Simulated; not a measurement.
The reference is C in the diamond structure (space group Fd-3m, No. 227).

```
C
1.0
    0.00000     1.78579     1.78579
    1.78579     0.00000     1.78579
    1.78579     1.78579     0.00000
C
2
Cartesian
  0.00000   0.00000   0.00000
  0.89289   0.89289   0.89289
```

Cartesian axes are those of the cell as printed.

All numbers come from DFT with PBE, PAW potentials and a 420 eV plane-wave cutoff, without spin-orbit coupling.

Strains are applied to the cell and any free atomic positions relax; under biaxial strain the out-of-plane vector relaxes too.

One change was made to it. Results:

The band gap grows by 0.03 eV to 4.16 eV; the volume per atom shrinks by 0.22 Å³, from 5.69 Å³ to 5.47 Å³.

Problem. What was done to the base?
(A) biaxial strain −2.08 %, plane normal [111], relaxed out of plane
(B) biaxial strain +0.42 %, plane normal [111], relaxed out of plane
(C) biaxial strain −0.83 %, plane normal [111], relaxed out of plane

Solution. A, biaxial strain −2.08 %, plane normal [111], relaxed out of plane. For comparison, the volume per atom in the other runs: biaxial strain −0.83 %, plane normal [111], relaxed out of plane gives 5.61 Å³; biaxial strain +0.42 %, plane normal [111], relaxed out of plane gives 5.74 Å³.

Stability against distortions was not tested.
